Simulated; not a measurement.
Worked example: zone-centre phonon calculation of InSe (C2/m, 4 atoms in the cell).

Method of the run: LDA (PW92), PAW files made with PBE (plane waves).

```yaml
crystal:
  lattice:
    - [5.85553, -2.06492, 0.00000]
    - [5.85553, 2.06492, 0.00000]
    - [-1.73185, 0.00000, 4.79521]
  atoms:
    - { symbol: In, position: [0.11180, 0.11180, 0.95316] }
    - { symbol: In, position: [0.88820, 0.88820, 0.04684] }
    - { symbol: Se, position: [0.33907, 0.33907, 0.33104] }
    - { symbol: Se, position: [0.66093, 0.66093, 0.66896] }
```

Reference input (self-consistent single point, DFT, LDA (PW92), plane waves, PAW files made with PBE): basis.ecutwfc = 420 eV; kpoints.mp_grid.grid = 6 6 4; hamiltonian.xc = lda; hamiltonian.pseudopotentials = {kind: paw} (the program's default PAW files); scf.occupations.method = fixed. This run's input differs from it in these lines:

Input:
```diff
@@ -12,3 +12,3 @@
 basis:
-  ecutwfc: 420.0
+  ecutwfc: 210.0
 kpoints:
@@ -24,6 +24,6 @@
     method: fixed
-output:
-  forces: true
-  eigenvalues: true
-  stress: true
+phonons:
+  method: dfpt
+  dielectric: true
+  rigid_motions: translations
```

The program printed (abridged):

```
SCF iter   1: F=—  HF=-21673.309302 eV  |F-HF|=—  |Δ(HF+E_count)|=         —  Δρ=3.62e-2  dr2=2.56e0  ethr=3.10e-3  ⟨swp⟩=4.0  Hψ=7948  notcnv=0  defer=210
all-band conjugate gradients solve this SCF's bands
preconditioner: auto → Resta (q_TF=auto, 2.431 Å⁻¹)
SCF iter   2: F=—  HF=-21671.523590 eV  |F-HF|=—  |Δ(HF+E_count)|=    1.79e0  Δρ=1.41e-2  dr2=2.71e-1  ethr=3.10e-3  ⟨swp⟩=2.0  Hψ=5681  notcnv=0  defer=249
   [... lines left out ...]
SCF iter   7: F=—  HF=-21671.377636 eV  |F-HF|=—  |Δ(HF+E_count)|=   9.05e-7  Δρ=1.09e-5  dr2=2.00e-7  ethr=6.73e-9  ⟨swp⟩=2.9  Hψ=4747  notcnv=0  defer=129
SCF iter   8: F=—  HF=-21671.377636 eV  |F-HF|=—  |Δ(HF+E_count)|=   6.36e-8  Δρ=2.39e-6  dr2=9.85e-9  ethr=3.44e-10  ⟨swp⟩=3.0  Hψ=4086  notcnv=0  defer=129
SCF iter   9: F=—  HF=-21671.377636 eV  |F-HF|=—  |Δ(HF+E_count)|=   2.88e-9  Δρ=4.88e-7  dr2=3.47e-10  ethr=1.70e-11  ⟨swp⟩=2.0  Hψ=3069  notcnv=0  defer=129
SCF iter  10: F=-21671.377636 eV  HF=-21671.377636 eV  |F-HF|=0.00e0  |Δ(HF+E_count)|=  1.09e-10  Δρ=9.30e-8  dr2=1.43e-11  ethr=1.00e-12  ⟨swp⟩=10.3  Hψ=13753  notcnv=0
SCF 1 converged in 10 iterations: F = -21671.377636 eV  dr2 = 1.43e-11
DFPT response loops at Γ: preconditioner auto → none (the input reference at scf.mixing.eps_inf says where Resta's filter doesn't serve); β = 0.50 …
── the response to a field inside a basis, on 10×10×8 k-points: an SCF that follows is theirs, and a resumed run solves both again ──
── the response to a field inside a basis, on 10×10×8 k-points: an SCF that follows is theirs, and a resumed run solves both again ──
── the response to a field inside a basis, on 8×8×6 k-points: an SCF that follows is theirs, and a resumed run solves both again ──
Crystal: 4 atoms, lattice volume = 115.960 Å³
Bands: 30, of which v1, the nominal top of the filled ones, is band 29 counted from 1 (28 counted from 0)
k-points: 108 of 384
   [... lines left out ...]
WARN: field response: inside a basis, on 8×8×6 points, memory doesn't hold the 10×10×8 that were asked …
WARN: field response: ε∞ stands inside a basis, on 8×8×6 points …
Free energy (F): -21671.377636 eV
Fermi energy:    6.448146 eV
   [... lines left out ...]
         60.71      1             0.0000
         62.61      1             0.0000
        130.75      1             0.0000
   [... 6 lines left out ...]
  optical modes at Γ + LO–TO along q̂ = [0.0000, 0.0000, 1.0000]:
      ω (cm⁻¹)  modes    IR ((D/Å)²/amu)
         60.71      1             0.0000
         62.61      1             0.0000
        130.75      1             0.0000
   [... 6 lines left out ...]
```

The first self-consistent cycle converged in 10 iterations; the run's two cycles took 17 in all.

Summary of the result:
| Property | Result |
|---|---|
| Free energy E − TS (on the zero of these files) | -21671.3776 eV |
| Top of the valence band (on the code's own zero) | 6.45 eV |
| Gap on the k-point mesh | 0.96 eV |
| Zone-centre frequencies (cm⁻¹; negative means imaginary) | 0, 0, 0, 61, 63, 131, 147, 168, 169, 177, 184, 216 |
| ε∞ from the field response on 8×8×6 k-points (not the input's 6×6×4), which do not settle it (xx, yy, zz) | 14.6, 9.58, 8.01 |
| Born charges, also on 8×8×6 k-points (mean of the diagonal, e) | In 2.53, In 2.53, Se -2.53, Se -2.53 |

The starting cell comes from a database of computed structures (which also holds hypothetical and non-ambient phases and stackings), without a prior relaxation at this level: forces of up to 0.20 eV/Å stand on its atoms at the reference cutoff, so the frequencies aren't those of an equilibrium structure. Its lattice was rescaled by up to half a per cent. The cutoff lies below the one recommended for these files, and the total energy is far from converged in it (-21682.69 eV at 420 eV); the frequencies, ε∞ and Born charges may be off as well. The frequencies listed for the zone centre hold no LO-TO term.

Cost on one core of a shared machine: roughly 10 min.
